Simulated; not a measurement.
Subject: the reaction energy. Reaction: KFe2(CN)6 (F-43m) + Rb (bcc) → RbFe2(CN)6 (F-43m) + K (bcc). A negative value means that the right-hand side lies lower.

RbFe2(CN)6 (F-43m), 15 atoms in the cell; this is a structure built by hand that this text hasn't matched to a measured one; spin state with PBE: net moment 5.0 μB a cell, k-point mesh 6×6×6 on the run's own vectors.
```
CELL_PARAMETERS angstrom
      0.00000     5.13641     5.13641
      5.13641     0.00000     5.13641
      5.13641     5.13641     0.00000
ATOMIC_POSITIONS crystal
  Fe 0.00000 0.00000 0.00000
  Fe 0.50000 0.50000 0.50000
  C  0.68324 0.31676 0.68324
  N  0.79756 0.20244 0.79756
  C  0.31676 0.68324 0.31676
  N  0.20244 0.79756 0.20244
  C  0.31676 0.68324 0.68324
  N  0.20244 0.79756 0.79756
  C  0.68324 0.31676 0.31676
  N  0.79756 0.20244 0.20244
  C  0.31676 0.31676 0.68324
  N  0.20244 0.20244 0.79756
  C  0.68324 0.68324 0.31676
  N  0.79756 0.79756 0.20244
  Rb 0.75000 0.75000 0.75000
```

K (bcc, Im-3m), 1 atom in the cell, k-point mesh 16×16×16 on the run's own vectors. Conventional cell: a = b = c = 5.279 Å, α = β = γ = 90.00°.

KFe2(CN)6 (F-43m), 15 atoms in the cell; this is a structure built by hand that this text hasn't matched to a measured one; spin state with PBE: net moment 5.0 μB a cell, k-point mesh 6×6×6 on the run's own vectors.
```yaml
crystal:
  lattice:
    - [0.00000, 5.13172, 5.13172]
    - [5.13172, 0.00000, 5.13172]
    - [5.13172, 5.13172, 0.00000]
  atoms:
    - { symbol: Fe, position: [0.00000, 0.00000, 0.00000] }
    - { symbol: Fe, position: [0.50000, 0.50000, 0.50000] }
    - { symbol: C, position: [0.68324, 0.31676, 0.68324] }
    - { symbol: N, position: [0.79765, 0.20235, 0.79765] }
    - { symbol: C, position: [0.31676, 0.68324, 0.31676] }
    - { symbol: N, position: [0.20235, 0.79765, 0.20235] }
    - { symbol: C, position: [0.31676, 0.68324, 0.68324] }
    - { symbol: N, position: [0.20235, 0.79765, 0.79765] }
    - { symbol: C, position: [0.68324, 0.31676, 0.31676] }
    - { symbol: N, position: [0.79765, 0.20235, 0.20235] }
    - { symbol: C, position: [0.31676, 0.31676, 0.68324] }
    - { symbol: N, position: [0.20235, 0.20235, 0.79765] }
    - { symbol: C, position: [0.68324, 0.68324, 0.31676] }
    - { symbol: N, position: [0.79765, 0.79765, 0.20235] }
    - { symbol: K, position: [0.75000, 0.75000, 0.75000] }
```

Rb (bcc, Im-3m), 1 atom in the cell, k-point mesh 16×16×16 on the run's own vectors. Conventional cell: a = b = c = 5.668 Å, α = β = γ = 90.00°.

Plane-wave PAW calculations with the program, its default PAW set, cutoff 420 eV, 500 eV for r2SCAN. The structures are at rest with PBE; other levels are single points on them. HSE06 runs on coarser k-point meshes, mended by the PBE difference between the two meshes. Some cells are metallic or hold partly filled levels, where a hybrid on a coarse mesh is less sure. Neutral cells; Fermi-Dirac smearing of at most 0.10 eV in the solids, energies taken to zero width. The lattices are those relaxed with PBE, so at other levels the solids can be strained, which adds to the spread. A dispersion term (D3(BJ), or D4 for r2SCAN) was computed beside these levels and is taken off wherever the name lacks it. Static lattices, no vibrational contributions. Cells are local rest points, mostly with their start's symmetry. The d electrons get no Hubbard U. No search over spin orders was made beyond those shown. Where moments are parallel, another order may lie lower.

### Question
Estimate the value that r2SCAN returns for this input.

### Answer
-0.27 eV, for KFe2(CN)6 (F-43m) + Rb (bcc) → RbFe2(CN)6 (F-43m) + K (bcc).

### Question
What do the other levels give, and how wide is the spread?

### Answer
| Functional | value (eV) | less r2SCAN |
|---|---|---|
| HSE06 | -0.21 | 0.06 |

The levels span 0.06 eV, from r2SCAN (-0.27) to HSE06 (-0.21).
